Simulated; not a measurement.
Given:

```yaml
crystal:
  lattice:
    - [3.58701, 0.00000, 0.00000]
    - [0.00000, 3.58701, 0.00000]
    - [1.79351, -1.79351, 2.66493]
  atoms:
    - { symbol: Mg, position: [0.00000, 0.00000, 0.00000] }
    - { symbol: S, position: [0.50000, 0.50000, 0.00000] }
```

No spin polarisation.

All numbers come from PBE (PAW; 420 eV plane waves; spin-orbit coupling left out). Γ-centred 11×11×11 mesh, Fermi–Dirac width 0.05 eV.

### Question
What is the computed electron mass?

### Answer
0.51 mₑ along k, 0.30 mₑ across (at X).

### Question
Predict the hole mass.

### Answer
0.24 mₑ out of plane, 0.99 mₑ in plane (at Γ).

### Question
What is the computed mean in-plane stress (compression positive)?

### Answer
+5.7 GPa.

The levels and masses belong to the bands next to the band gap. The cells carry an imposed strain or load. Masses are band curvatures over ±0.01 Å⁻¹ around the edge. Along k means along the line from Γ to the band edge. No phonon test of stability was made. The cell was made from MgS in the rock salt structure (space group Fm-3m, No. 225) by this change: biaxial strain −3.00 %, plane normal [001], relaxed out of plane.
